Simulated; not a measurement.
A geometry from early in the relaxation of H on the 1x1 (0001) surface of hcp Ti, one in a 2x1 cell, started at the site 'hollow Ti-Ti-Ti'.

```
CELL_PARAMETERS angstrom
      5.87727     0.00000     0.00000
     -1.46932     2.54493     0.00000
      0.00000     0.00000    26.00000
ATOMIC_POSITIONS crystal
  Ti 0.33333 0.33333 0.36988
  Ti 0.83333 0.33333 0.36988
  Ti 0.16667 0.66667 0.45305
  Ti 0.66667 0.66667 0.45305
  Ti 0.33333 0.33333 0.54695
  Ti 0.83333 0.33333 0.54695
  Ti 0.16667 0.66667 0.63012
  Ti 0.66667 0.66667 0.63012
  H  0.00000 0.00000 0.66782
```

Slab: 9 atoms, 6.8 Å thick at the start under the adsorbate (thin: gaps and levels are the slab's own); k 6x12x1, smearing 0.1 eV, dipole-corrected; one frame; start symmetry kept, larger cells not searched; no spin, no spin-orbit, no U, no dispersion correction.

Task: Which of the free atoms feel forces over three tenths of the largest in PBE, and what are they? Held atoms (counted from 1): 1, 2, 3, 4.

Result: 

```tsv
atom	Fx (eV/Å)	Fy	Fz
Ti5	0.00	0.00	-0.30
H9	0.02	0.01	0.22
Ti7	-0.08	-0.04	0.17
Ti8	0.06	0.04	-0.06
```
